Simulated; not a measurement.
Step 1 of the relaxation of Fe on the In site in zinc-blende InP, charge 0: positions (Å) and forces (eV/Å). The numbers are results of PBE, PAW (plane waves to 420 eV), not measurements. 2×2×2 shifted k-points, spin-polarised from a moment of 5 μB. The relaxation began from host sites, with small random moves. Other starts of this defect can end lower.

```
64
Lattice="11.9200 0.0000 0.0000 0.0000 0.0000 -11.9200 0.0000 11.9200 0.0000" Properties=species:S:1:pos:R:3:forces:R:3 pbc="T T T"
Fe    -0.0314    -0.0380     0.0342    0.1606    0.1275   -0.1639
In     0.0040     2.9747    -2.9740    0.1395    0.1825   -0.1620
In     2.9824     2.9887    -0.0007   -0.1651   -0.2489    0.1329
In     2.9821    -0.0083    -2.9773   -0.0250    0.0571   -0.0427
P      1.4965     4.4680    -1.4841   -0.0782    0.0129   -0.0402
P      1.4859     1.4927    -4.4775    0.0814   -0.0560    0.0966
P      4.4696     1.4823    -1.4853   -0.0514    0.0693   -0.0410
P      4.4774     4.4656    -4.4674   -0.1104    0.0007    0.0222
In    -0.0077     5.9572    -0.0037    0.0547   -0.0189    0.0635
In     0.0085     8.9429    -2.9795    0.0109    0.1142    0.0910
In     2.9757     8.9369    -0.0072    0.1482   -0.1126    0.2476
In     2.9726     5.9573    -2.9757    0.0298    0.0073   -0.0720
P      1.5430    10.4072    -1.4734   -1.0935    0.8050    0.4263
P      1.4870     7.4584    -4.4711    0.0925   -0.0589   -0.0081
P      4.4651     7.4438    -1.4857    0.0411    0.0131   -0.0593
P      4.4753    10.4229    -4.4682    0.0268    0.0453   -0.0378
In    -0.0039     0.0017    -5.9521    0.0324   -0.0231   -0.0970
In    -0.0023     2.9850    -8.9329   -0.0341    0.0281    0.0516
In     2.9829     2.9719    -5.9625    0.0033    0.0650    0.0215
In     2.9844     0.0048    -8.9462   -0.1313   -0.0228    0.0114
P      1.4887     4.4734    -7.4418    0.0376   -0.0261   -0.0068
P      1.4347     1.4764   -10.4110   -0.3001   -0.6197   -0.8769
P      4.4775     1.4876    -7.4456   -0.0811    0.0237   -0.0654
P      4.4708     4.4610   -10.4299   -0.0381    0.1288    0.0539
In     0.0043     5.9673    -5.9570   -0.0260   -0.0544    0.0439
In    -0.0072     8.9369    -8.9356    0.1138   -0.0423    0.0148
In     2.9880     8.9420    -5.9637   -0.0838    0.0284    0.0445
In     2.9753     5.9645    -8.9338    0.0063   -0.0230   -0.0651
P      1.4849    10.4229    -7.4481    0.0447    0.0824   -0.0092
P      1.4811     7.4503   -10.4286    0.0674   -0.0355   -0.0126
P      4.4674     7.4532    -7.4420    0.0375   -0.0794   -0.0398
P      4.4741    10.4368   -10.4343   -0.0315   -0.0993    0.0132
In     5.9569    -0.0008    -0.0084    0.0644   -0.0245    0.0442
In     5.9582     2.9717    -2.9769   -0.0127    0.0244    0.0262
In     8.9391     2.9776     0.0086    0.0548   -0.0076   -0.0938
In     8.9444     0.0040    -2.9732   -0.0317    0.0092   -0.0275
P      7.4418     4.4664    -1.4904    0.0674    0.0370   -0.0006
P      7.4417     1.4908    -4.4666    0.0542   -0.0366   -0.0269
P     10.4368     1.5263    -1.5373    0.4317   -0.9169    1.0622
P     10.4342     4.4752    -4.4640   -0.0260   -0.0373   -0.0778
In     5.9546     5.9600    -0.0072    0.0368   -0.0388    0.0529
In     5.9625     8.9315    -2.9785   -0.0199   -0.0264   -0.0159
In     8.9427     8.9466    -0.0054   -0.0864   -0.1382   -0.0124
In     8.9435     5.9664    -2.9747   -0.0108   -0.0518    0.0149
P      7.4484    10.4221    -1.4940    0.0248    0.0753    0.0132
P      7.4579     7.4506    -4.4742   -0.0710   -0.0461    0.0379
P     10.4370     7.4527    -1.4851   -0.0447    0.0079   -0.0704
P     10.4267    10.4378    -4.4730    0.0345   -0.0641    0.0934
In     5.9578     0.0084    -5.9622    0.0513   -0.1109    0.0439
In     5.9510     2.9803    -8.9405    0.0685   -0.0052    0.0150
In     8.9369     2.9722    -5.9632    0.0473    0.0420    0.0613
In     8.9441     0.0062    -8.9350    0.0616   -0.1657   -0.2303
P      7.4515     4.4618    -7.4534   -0.0225    0.0820    0.0063
P      7.4417     1.4929   -10.4318    0.0556   -0.0780    0.0045
P     10.4294     1.4846    -7.4571    0.0229    0.0440    0.1052
P     10.4325     4.4671   -10.4219   -0.0377    0.0378   -0.0472
In     5.9558     5.9539    -5.9549    0.0774    0.0068   -0.0461
In     5.9537     8.9340    -8.9375    0.0165    0.0330   -0.0617
In     8.9402     8.9415    -5.9511    0.0213    0.0174   -0.1176
In     8.9453     5.9672    -8.9392   -0.0323   -0.0858    0.0126
P      7.4461    10.4280    -7.4579    0.0414   -0.0044    0.0725
P      7.4498     7.4416   -10.4268   -0.0201    0.0722   -0.0557
P     10.4359     7.4432    -7.4494   -0.0859    0.0766    0.0598
P     10.4603    10.3905   -10.4635    0.3904    1.0021   -0.3772
```

The cell's energy here lies 0.67 eV above the relaxed end, reached after 4 steps.
